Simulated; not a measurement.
# Cs2AgBiBr6: response to strain

Take Cs2AgBiBr6 (space group Fm-3m, No. 225) as the base.

```
Cs2AgBiBr6
1.0
    0.00000     5.59369     5.59369
    5.59369     0.00000     5.59369
    5.59369     5.59369     0.00000
Bi Ag Cs Br
1 1 2 6
Direct
  0.00000   0.00000   0.00000
  0.50000   0.50000   0.50000
  0.25000   0.25000   0.25000
  0.75000   0.75000   0.75000
  0.25391   0.74609   0.25391
  0.25391   0.74609   0.74609
  0.74609   0.25391   0.74609
  0.74609   0.25391   0.25391
  0.25391   0.25391   0.74609
  0.74609   0.74609   0.25391
```

Cartesian axes are those of the cell as printed.

Strains are applied to the cell and any free atomic positions relax.

Level of theory: PBEsol, spin-orbit coupling left out.

Notes on the quantities. energy relative to the base: free energy F; pressure: mean of the normal stresses, compression positive.

```json
[
 {"change": "base", "smallest direct gap": "2.23 eV", "energy relative to the base": "0 meV/atom", "band gap": "1.10 eV", "pressure": "0.00 GPa", "volume per atom": "35.00 Å³"},
 {"change": "tensor shear ε_xy = +1.60 %", "smallest direct gap": "2.19 eV", "energy relative to the base": "+0.8 meV/atom", "band gap": "1.07 eV", "pressure": "0.00 GPa", "volume per atom": "35.00 Å³"},
 {"change": "tensor shear ε_xy = +0.80 %", "smallest direct gap": "2.21 eV", "energy relative to the base": "+0.2 meV/atom", "band gap": "1.08 eV", "pressure": "0.00 GPa", "volume per atom": "35.00 Å³"},
 {"change": "tensor shear ε_xy = +0.40 %", "smallest direct gap": "2.22 eV", "energy relative to the base": "+0.1 meV/atom", "band gap": "1.09 eV", "pressure": "0.00 GPa", "volume per atom": "35.00 Å³"},
 {"change": "tensor shear ε_xy = +1.20 %", "smallest direct gap": "2.20 eV", "energy relative to the base": "+0.5 meV/atom", "band gap": "1.08 eV", "pressure": "0.00 GPa", "volume per atom": "35.00 Å³"},
 {"change": "tensor shear ε_xy = +2.00 %", "smallest direct gap": "(withheld)", "energy relative to the base": "(withheld)", "band gap": "1.07 eV", "pressure": "0.01 GPa", "volume per atom": "34.99 Å³"}
]
```

**Question.** Complete the table.

**Answer.** 
- tensor shear ε_xy = +2.00 %, smallest direct gap: 2.18 eV
- tensor shear ε_xy = +2.00 %, energy relative to the base: +1.3 meV/atom

Spin-orbit coupling, missing from the scalar runs, can matter with Bi. Stability against distortions was not tested.
